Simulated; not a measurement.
Terminations of the (111) surface of silicon, measured from the surface 'H on every dangling bond'. Atoms come from or go to: B: alpha boron, C: graphite, Cl: ½ Cl2(g), Ge: germanium, H: ½ H2(g), Si: silicon. ΔE is the energy of forming the row's surface from that one (negative: more stable at these reservoirs); the vacuum level's shift is aligned on the shared bottom. No zero-point or thermal terms. These are constructed structures in small cells; real faces may alloy, dewet or reconstruct in larger ones, and not all known structures of the face are among them. Slabs of about 14 Å, Fermi-Dirac smearing of 0.025 eV. Bottom of the slabs: built like the top, H on every dangling bond, free. Relaxed from the named starts with such symmetry as they have, on meshes of like density; energies extrapolated to zero smearing; spin only where a row says so; no spin-orbit coupling, no U. Brackets mark spin-polarised runs, whose order is one that fits the cell. Where a second, spin-polarised start was run, the lower counts. A dash marks a value that is undefined for that row (no clear gap, or no work function of a gapped slab) or was not read reliably on its mesh.

These are PBE (plane waves to 420 eV, PAW) values and carry that method's errors.

```tsv
surface	atoms added per 1x1	ΔE per 1x1 (eV)	shift of the vacuum level (eV)	work function (eV)
Cl on a one-bond Si at depth 0.0 Å, H on the other 3 dangling bonds	+0.25 Cl, -0.25 H	-0.40	0.45	–
B on one of 4 surface atoms (three bonds, no cap there), H on every dangling bond elsewhere	+0.25 B, -0.25 H, -0.25 Si	0.40	0.06	–
Cl on 3 of 4 dangling bonds, none on a one-bond Si at depth 0.0 Å [spin, 1.0 μB a cell]	+0.75 Cl, -1 H	-0.87	0.98	–
Cl on every dangling bond	+1 Cl, -1 H	?	1.09	–
B on one of 4 atoms under the surface, H on every dangling bond [spin start, no net moment]	+0.25 B, -0.25 Si	0.28	0.53	5.47
Ge on the surface atoms and those under them, Cl on every dangling bond	+1 Cl, +2 Ge, -1 H, -2 Si	-1.03	1.69	–
C on one of 4 surface atoms, H on every dangling bond	+0.25 C, -0.25 Si	?	-0.21	–
C on one of 4 surface atoms, no caps (3 C–Si bonds formed)	+0.25 C, -1 H, -0.25 Si	1.47	0.03	4.38
CH3 on every dangling bond	+1 C, +2 H	-0.82	-0.88	–
Ge on all atoms bonded under the surface atoms, Cl on every dangling bond	+1 Cl, +1 Ge, -1 H, -1 Si	?	1.02	–
B on one of 4 atoms under the surface, no caps (like top atoms buckled by 1.1 Å) [spin start, no net moment]	+0.25 B, -1 H, -0.25 Si	1.13	0.01	4.48
Ge on the surface atoms and those under them, H on every dangling bond	+2 Ge, -2 Si	0.28	0.01	–
```

**Question.** Fill in the missing entries.

**Answer.** 
- Cl on every dangling bond, ΔE per 1x1 (eV): -1.51
- C on one of 4 surface atoms, H on every dangling bond, ΔE per 1x1 (eV): 0.27
- Ge on all atoms bonded under the surface atoms, Cl on every dangling bond, ΔE per 1x1 (eV): -1.45
